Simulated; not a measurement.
CdSe (P6_3mc) under hydrostatic pressure (compression positive): band gap by PBE with spin-orbit coupling, rigid bands (plane waves, PAW). The unloaded cell, whose axes the loads refer to:

```yaml
crystal:
  lattice:
    - [4.30156, 0.00000, 0.00000]
    - [-2.15078, 3.72526, 0.00000]
    - [0.00000, 0.00000, 7.02198]
  atoms:
    - { symbol: Cd, position: [0.33333, 0.66667, 0.99967] }
    - { symbol: Cd, position: [0.66667, 0.33333, 0.49967] }
    - { symbol: Se, position: [0.33333, 0.66667, 0.37533] }
    - { symbol: Se, position: [0.66667, 0.33333, 0.87533] }
```

```json
[
 {"hydrostatic pressure (compression positive) (GPa)": "0", "volume per atom (Å³)": "28.13", "band gap (eV)": "?"},
 {"hydrostatic pressure (compression positive) (GPa)": "1.4", "volume per atom (Å³)": "27.43", "band gap (eV)": "0.60"},
 {"hydrostatic pressure (compression positive) (GPa)": "2.8", "volume per atom (Å³)": "26.81", "band gap (eV)": "0.65"},
 {"hydrostatic pressure (compression positive) (GPa)": "4.2", "volume per atom (Å³)": "26.26", "band gap (eV)": "0.70"}
]
```

**Question.** Fit a straight line to band gap against the load over the rows given, and predict the row at 0 GPa.

**Answer.** The means are x̄ = 2.800 GPa and ȳ = 0.6500; Σ(x − x̄)(y − ȳ) = 0.1400 and Σ(x − x̄)² = 3.920, so the slope is 35.7 meV per GPa, and the rows given lie on the line to within their rounding to 0.01 eV, which can hide a slight curvature. At 0 GPa the line gives 0.55 eV; the calculation also gives 0.55 eV, the same within the rounding.

**Question.** With all rows, what volume deformation potential dE_g/d ln V follows?

**Answer.** A line through E_g against ln V has the slope -2.2 eV, so the gap opens under compression.

 Stresses and pressures are the targets of the relaxation. Gaps are resolved to about 0.01 eV. The structure type is held at every load. Geometry: cell and atoms relaxed with PBEsol.
